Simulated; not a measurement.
Start from ZrS2 in the CdI2 type structure (space group P-3m1, No. 164; a = 3.578 Å, c = 5.540 Å; layered, stacked along the Cartesian z axis). Axes: x lies along a and z along c of the hexagonal cell.

Computed with plane-wave PAW DFT at the PBEsol-D3(BJ) level (unnamed code 420 eV), no SOC.

Before the change:

| Item | Value |
|---|---|
| Band gap | 0.29 eV |
| Smallest direct gap | 1.22 eV |
| Shortest interatomic distance | 2.534 Å |
| Valence-band top at Γ | 0.00, -0.35, -0.35 eV |
| Hole mass | 0.17 mₑ along c, 2.1 mₑ across (at Γ) |

Modification: biaxial strain −0.50 %, plane normal [001], relaxed out of plane (Cartesian); in-plane vectors clamped, the third vector and the atoms free.

### Question
What does the calculation give for the band gap after the change?

### Answer
The band gap falls by 0.04 eV, from 0.29 eV to 0.25 eV.

### Question
How does this affect the smallest direct gap?

### Answer
The smallest direct gap decreases by 0.03 eV, from 1.22 eV (at Γ) to 1.19 eV (at L). Its place changes: the direct gap at Γ itself rises slightly.

### Question
How does this affect the shortest interatomic distance?

### Answer
The shortest interatomic distance decreases by 0.0034 Å, from 2.534 Å to 2.530 Å.

### Question
How does this affect the valence-band top at Γ?

### Answer
The valence-band top at Γ (three highest levels, from the VBM) goes from 0.00, -0.35, -0.35 eV to 0.00, -0.32, -0.32 eV.

### Question
Estimate the effect on the hole mass.

### Answer
The hole mass changes from 0.17 mₑ along c, 2.1 mₑ across (at Γ) to 0.17 mₑ out of plane, 2.3 mₑ in plane (at Γ).

Effective masses come from finite differences of ±0.01 Å⁻¹. No phonon test of stability was made. The starting cell is the one relaxed at this level, which is clearly smaller than that of real ZrS2 both in plane and along c. The small gap belongs to this level of theory: semilocal functionals underestimate gaps, and the contracted cell narrows the gap further. Real ZrS2 is a semiconductor with a much wider one.
